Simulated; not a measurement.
**Ta2Se (P4/nmm, No. 129)**

These are PBE (plane waves, PAW) values and carry that method's errors.

Numerical settings: plane-wave cutoff 520 eV, scalar-relativistic PAW data made under PBE.

Cell (relaxed at this level):

Space group P4/nmm, origin choice 1 (No. 129); a = b = 3.390 Å, c = 10.630 Å, α = β = γ = 90.00°

```csv
atom,site,symmetry,x,y,z
Ta,2c,4mm,0.0000,0.5000,0.2252
Se,2c,4mm,0.5000,0.0000,0.3421
Ta,2c,4mm,0.5000,0.0000,0.0719
```

| Item | Value |
|---|---|
| equilibrium lattice constant a | 3.390 Å |
| c axis length | 10.630 Å |

Note: for a layered or molecular solid the relaxed cell lies over 5 % above the published volume, where the minimum can be shallow; the cell comes from a level without a dispersion term, which matters for the spacing of layers, chains or molecules; the volume lies 9 % above that of the published cell.

Spin–orbit coupling is not included.
